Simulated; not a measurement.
Take BeSe in the zinc blende structure (space group F-43m, No. 216; a = 5.129 Å) as the base.

The values are results of plane-wave PAW DFT at the PBEsol level (unnamed code 420 eV), no SOC, earlier PAW set, not measurements.

Base values:

- Width of the top valence band = 3.37 eV
- Smallest direct gap = 4.29 eV
- Electron mass = 0.84 mₑ along k, 0.26 mₑ across (at X)

One thing is altered: the cell is scaled by 0.9909 in all directions, atoms relaxed at fixed cell.

What does the calculation give for the width of the top valence band after the change?

The width of the top valence band goes up by 0.135 eV, from 3.37 eV to 3.51 eV.

Estimate the effect on the smallest direct gap.

The smallest direct gap rises by 0.20 eV, from 4.29 eV to 4.49 eV.

What does the calculation give for the energy relative to the base after the change?

The energy goes up by 3.2 meV/atom.

How does this affect the electron mass?

The electron mass becomes 0.83 mₑ along k, 0.26 mₑ across (at X) (base: 0.84 mₑ along k, 0.26 mₑ across (at X)).

What is the mean deformation potential ΔEg/Δln V of the fundamental gap, which is indirect (Γ to X)?

The mean deformation potential ΔEg/Δln V of the indirect gap is +2.3 eV: this gap narrows on compression, from 2.47 eV to 2.40 eV, while the direct gap widens.

The base cell is relaxed to zero pressure; only the scaled cell carries an imposed strain. Effective masses come from finite differences of ±0.01 Å⁻¹. Along k means along the line from Γ to the band edge. Whether these cells are dynamically stable was not tested.
